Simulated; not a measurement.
**A self-consistent single point of Ti3Zn (I4mm, 4 atoms in the cell) with the unnamed code**

Method of the run: PBEsol, default PAW files made with PBE (plane waves; the unnamed code).

The input file:

Unnamed-code input:
```yaml
crystal:
  lattice:
    - [-1.96921500, 1.96921500, 4.20397400]
    - [1.96921500, -1.96921500, 4.20397400]
    - [1.96921500, 1.96921500, -4.20397400]
  atoms:
    - { symbol: Ti, position: [0.75000000, 0.25000000, 0.50000000], spin: 1.0 }
    - { symbol: Ti, position: [0.25000000, 0.75000000, 0.50000000], spin: 1.0 }
    - { symbol: Ti, position: [0.50594700, 0.50594700, 0.00000000], spin: 1.0 }
    - { symbol: Zn, position: [0.00000000, 0.00000000, 0.00000000] }
basis:
  ecutwfc: 420.0
kpoints:
  mp_grid: { grid: [5, 5, 5] }
hamiltonian:
  xc: pbesol
  pseudopotentials: { kind: paw }
magnetization:
  spin_polarized: true
scf:
  occupations: { method: fermi_dirac, width: 0.1 }
output:
  forces: true
  eigenvalues: true
  stress: true
```

Output, abridged:

```
WARN dft: RAYON_NUM_THREADS=1 ignored (pool sized by the plan → 1); use --threads N
Pseudopotentials: kind: paw
Pseudopotential: Ti, paw, valence charge 12
Pseudopotential: Zn, paw, valence charge 12
Crystal: 4 atoms, lattice volume = 65.209 Å³
Basis set: ecut = 420 eV, 1307 PW (Γ), exchange–correlation on 72×72×72 points (8 copies of the dense FFT grid, shifted against one another)
Bands: 31, of which v1, the nominal top of the filled ones, is band 24 counted from 1 (23 counted from 0)
Symmetry: 8 space group operations
Space group: I4mm (ITA 107), of the structure as read, at distance tolerance 4.0e-5 Å
Magnetic group: BNS 107.227 (UNI 887), of the structure as read, at distance tolerance 4.0e-5 Å
k-points: 18 of 125 (time reversal used)
PAW frozen core: Ti, regenerated for the run's functional, and the local potential with it
PAW frozen core: Zn, regenerated for the run's functional, and the local potential with it
Initial density: superposition of atomic densities (chi_scale 0.1, normalization cell)
Starting moments: Σ|m| = 3 μB on 3 of 4 sites
Initial wavefunctions: pseudopotential atomic-orbital guess
Eigensolver: davidson
Functional: x = pbesol(κ = 0.804, μ = 0.12345679012345678), c = pbesol(β = 0.046)
SCF iter   1: F=—  HF=-10704.603805 eV  |F-HF|=—  |Δ(HF+E_count)|=         —  Δρ=6.98e-2 (↑6.98e-2 ↓4.69e-2)  dr2=4.41e0  dr2_m=1.01e0  M=0.520 μB ∫|m|=0.596 μB  β_m=0.30  ethr=3.10e-3  ⟨swp⟩=4.5  Hψ=3828  notcnv=0
Mixer restart at iter 1: flushing history
all-band conjugate gradients solve this SCF's bands
preconditioner: auto → Kerker (q_TF=auto, 2.592 Å⁻¹)
spin=Collinear: Kerker preconditioning applied to the charge; magnetization (m = ρ↑ − ρ↓) channel mixes plain (no charge-response kernel on spin).
SCF iter   2: F=—  HF=-10703.505092 eV  |F-HF|=—  |Δ(HF+E_count)|=    1.10e0  Δρ=4.26e-2 (↑4.26e-2 ↓2.48e-2)  dr2=1.07e0  dr2_m=5.36e-1  M=0.468 μB ∫|m|=0.522 μB  β_m=0.42  ethr=3.10e-3  ⟨swp⟩=2.0  Hψ=2078  notcnv=0
SCF iter   3: F=—  HF=-10703.115167 eV  |F-HF|=—  |Δ(HF+E_count)|=   3.90e-1  Δρ=2.00e-2 (↑2.00e-2 ↓1.85e-2)  dr2=5.34e-1  dr2_m=1.42e-1  M=0.330 μB ∫|m|=0.361 μB  β_m=0.46  ethr=2.23e-3  ⟨swp⟩=2.7  Hψ=2019  notcnv=0
SCF iter   4: F=—  HF=-10703.109094 eV  |F-HF|=—  |Δ(HF+E_count)|=   6.07e-3  Δρ=6.72e-3 (↑3.58e-3 ↓6.72e-3)  dr2=7.48e-2  dr2_m=8.60e-3  M=0.144 μB ∫|m|=0.160 μB  β_m=0.68  ethr=1.11e-3  ⟨swp⟩=2.1  Hψ=1799  notcnv=0
SCF iter   5: F=—  HF=-10703.108736 eV  |F-HF|=—  |Δ(HF+E_count)|=   3.57e-4  Δρ=2.46e-3 (↑2.38e-3 ↓2.46e-3)  dr2=6.95e-3  dr2_m=1.47e-4  M=0.032 μB ∫|m|=0.039 μB  β_m=0.84  ethr=1.56e-4  ⟨swp⟩=2.0  Hψ=2083  notcnv=0
SCF iter   6: F=—  HF=-10703.112312 eV  |F-HF|=—  |Δ(HF+E_count)|=   3.58e-3  Δρ=6.94e-4 (↑6.11e-4 ↓6.94e-4)  dr2=4.44e-4  dr2_m=7.71e-5  M=0.020 μB ∫|m|=0.023 μB  β_m=0.86  ethr=1.45e-5  ⟨swp⟩=2.0  Hψ=1534  notcnv=0
SCF iter   7: F=—  HF=-10703.112203 eV  |F-HF|=—  |Δ(HF+E_count)|=   1.09e-4  Δρ=1.69e-4 (↑1.69e-4 ↓1.39e-4)  dr2=2.61e-5  dr2_m=8.68e-6  M=0.008 μB ∫|m|=0.010 μB  β_m=0.93  ethr=9.25e-7  ⟨swp⟩=2.0  Hψ=1405  notcnv=0
SCF iter   8: F=—  HF=-10703.112219 eV  |F-HF|=—  |Δ(HF+E_count)|=   1.58e-5  Δρ=8.12e-5 (↑6.51e-5 ↓8.12e-5)  dr2=3.94e-6  dr2_m=2.02e-6  M=0.003 μB ∫|m|=0.005 μB  β_m=0.97  ethr=5.44e-8  ⟨swp⟩=2.0  Hψ=1553  notcnv=0
SCF iter   9: F=—  HF=-10703.112219 eV  |F-HF|=—  |Δ(HF+E_count)|=   3.85e-7  Δρ=4.24e-5 (↑4.24e-5 ↓1.79e-5)  dr2=2.42e-6  dr2_m=1.94e-7  M=0.001 μB ∫|m|=0.002 μB  β_m=0.87  ethr=8.21e-9  ⟨swp⟩=2.4  Hψ=1981  notcnv=0
SCF iter  10: F=—  HF=-10703.112219 eV  |F-HF|=—  |Δ(HF+E_count)|=   9.12e-7  Δρ=1.44e-5 (↑1.44e-5 ↓6.97e-6)  dr2=2.48e-7  dr2_m=4.75e-8  M=0.000 μB ∫|m|=0.001 μB  β_m=0.94  ethr=5.05e-9  ⟨swp⟩=2.7  Hψ=2035  notcnv=0
SCF iter  11: F=—  HF=-10703.112219 eV  |F-HF|=—  |Δ(HF+E_count)|=   1.30e-8  Δρ=5.23e-6 (↑3.11e-6 ↓5.23e-6)  dr2=2.31e-8  dr2_m=6.19e-9  M=-0.000 μB ∫|m|=0.000 μB  β_m=0.97  ethr=5.16e-10  ⟨swp⟩=2.1  Hψ=1536  notcnv=0
SCF iter  12: F=—  HF=-10703.112219 eV  |F-HF|=—  |Δ(HF+E_count)|=   1.06e-8  Δρ=3.62e-6 (↑1.53e-6 ↓3.62e-6)  dr2=2.71e-8  dr2_m=9.96e-10  M=-0.000 μB ∫|m|=0.000 μB  β_m=0.98  ethr=4.81e-11  ⟨swp⟩=2.0  Hψ=1568  notcnv=0
SCF iter  13: F=—  HF=-10703.112219 eV  |F-HF|=—  |Δ(HF+E_count)|=   4.04e-9  Δρ=1.28e-6 (↑1.28e-6 ↓8.74e-7)  dr2=1.87e-9  dr2_m=2.54e-10  M=-0.000 μB ∫|m|=0.000 μB  β_m=0.97  ethr=4.81e-11  ⟨swp⟩=2.6  Hψ=1813  notcnv=0
SCF iter  14: F=-10703.112219 eV  HF=-10703.112219 eV  |F-HF|=1.72e-9  |Δ(HF+E_count)|=  6.57e-10  Δρ=7.42e-7 (↑7.42e-7 ↓5.22e-7)  dr2=1.84e-9  dr2_m=1.97e-11  M=-0.000 μB ∫|m|=0.000 μB  ethr=3.90e-12  ⟨swp⟩=1.0  Hψ=2826  notcnv=0
SCF 1 converged in 14 iterations: F = -10703.112219 eV  dr2 = 1.84e-9
WARN: the starting moments were not kept: the SCF closed with an absolute magnetisation of 1.7e-5 μB, where they sum to 3 μB in size (3 sites) …
SCF converged after 14 iterations
Magnetization: -0.0000 μB (24.0000 up, 24.0000 down)
Absolute magnetization: 0.0000 μB (∫|ρ↑−ρ↓|, with the PAW one-centre terms)
Spin contamination: 0.0000 ħ² per cell (⟨S²⟩ above its minimum at these occupations)
Per-site moments (μB) at R_I (Å): [(-3.1072589222152273e-7, 1.1487673560942704), (-3.107258920932084e-7, 1.1487673560942704), (-9.686640192657416e-6, 1.1489525073825688), (2.64814512966062e-7, 1.1489525073825688)]
Free energy (F): -10703.112219 eV
Harris-Foulkes:  -10703.112219 eV  (|F-HF|=1.72e-9)
Internal energy: -10702.968808 eV  (E = F + TS)
E sigma→0 (E₀):  -10703.040514 eV
Entropy (-TS):   -0.143412 eV (-35.853 meV/atom)
Fermi energy:    12.854385 eV
--- Per-component energies (eV) ---
  E_band       = -399.459623
  E_kinetic    = 949.317152
  E_local      = -3906.452907  (includes V_loc(G=0)·N_el)
  E_nonlocal   = 637.106899
  E_hartree    = 1618.340541
  E_xc         = -427.566908
  E_vxc        = -419.288407  (∫ρ·V_xc dr)
  E_paw        = -4852.011837  (= ΣΔE_a)
  E_vpaw       = -896.823746  (= ΣTr[D̂ρ^β])
  E_aug_tail   = -0.000013  (compensation charges beyond the density's cutoff)
  E_ewald      = -4722.917242
  E_core_change = 1.215508  (= ΣΔE_core)
  E_smearing   = -0.143412  (= −TS)
  E_closure    = 0.000000  (closes the sum)
  Σ components = -10703.112219   (vs F -10703.112219, Δ=0.00e0)
--- Forces (eV/Å), atoms counted from 1 ---
  atom   1  Ti     0.00000000     0.00000000     0.10254546
  atom   2  Ti    -0.00000000    -0.00000000     0.10254546
  atom   3  Ti    -0.00000000    -0.00000000    -0.27460512
  atom   4  Zn    -0.00000000     0.00000000     0.06951410
  max |Σ_I F_I| component: 1.01e-7 eV/Å
--- Stress (GPa, compression-positive) ---
       -4.448443       0.000000       0.000000
        0.000000      -4.448443      -0.000000
        0.000000      -0.000000      -5.314956
  P = ⅓ Tr σ = -4.7373 GPa (-47.373 kbar)
  The stress holds the Pulay correction. Without it, at fixed plane waves, as pw.x and ABINIT print it: P = -4.7646 GPa
--- Band table (eV; the first three rows and the last of 36) ---
  k-point 0 ↑: bands = ["-43.4773", "-43.3431", "-43.2842", "-20.0371", "-19.9526", "-19.9526", "-19.8300", "-19.8300", "-19.7102", "-19.4911", "-19.4657", "-19.4657", "5.6075", "6.1140", "6.1336", "6.1401", "6.2164", "6.2164", "10.7817", "10.9074", [...]
  k-point 1 ↑: bands = ["-43.4519", "-43.3443", "-43.3074", "-20.0637", "-19.9173", "-19.9138", "-19.8411", "-19.7758", "-19.6504", "-19.6462", "-19.5083", "-19.4541", "6.1314", "6.1815", "6.1927", "6.1967", "6.2199", "6.4765", "10.7792", "11.3897", [...]
  k-point 2 ↑: bands = ["-43.4076", "-43.3493", "-43.3445", "-20.1222", "-20.0041", "-19.9808", "-19.8377", "-19.7803", "-19.5863", "-19.5698", "-19.4892", "-19.4386", "6.1043", "6.1128", "6.2017", "6.2393", "6.3164", "8.1909", "10.0114", "11.6200", [...]
  k-point 17 ↓: bands = ["-43.4132", "-43.3945", "-43.2969", "-20.0129", "-20.0052", "-19.8566", "-19.7584", "-19.7133", "-19.7021", "-19.6861", "-19.5300", "-19.4939", "6.0911", "6.1528", "6.1627", "6.1761", "6.1825", "7.5150", "9.0083", "10.6881", [...]
```

The run converged in 14 iterations.

The starting cell comes from a database of computed structures (which also holds hypothetical and non-ambient phases and stackings), without a prior relaxation at this level. Its lattice was rescaled by up to half a per cent. One atom was moved a little off its site on purpose. The starting moments vanished: the run ended non-magnetic. The program warned that a starting moment was not kept. With a pressure of about -5 GPa the cell is away from its equilibrium volume at this level. The unnamed code's pressure includes its estimate of the finite-basis (Pulay) stress.
